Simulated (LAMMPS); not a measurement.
Dislocation glide with the stress varied; first case: a periodic row of edge dislocations in Ag (fcc), 141 Å apart on the (111) plane, under a shear stress of 50 MPa at 300 K (17460 atoms).

Method: classical MD, pair style eam, the elements' _u3.eam files (universal-3 set of Foiles, Baskes and Daw) (LAMMPS).

```tsv
stress (MPa)	speed	drag
50	715 ± 7 m/s	2.0e-5 Pa s
100	1117 ± 4 m/s	2.6e-5 Pa s
200	1197 ± 4 m/s	4.9e-5 Pa s
```

Caution (rows 100; 200): at such speeds drag grows with speed, so τ b / v is not the low-speed coefficient.

The ± values are statistical; the model's systematic error is not in them.
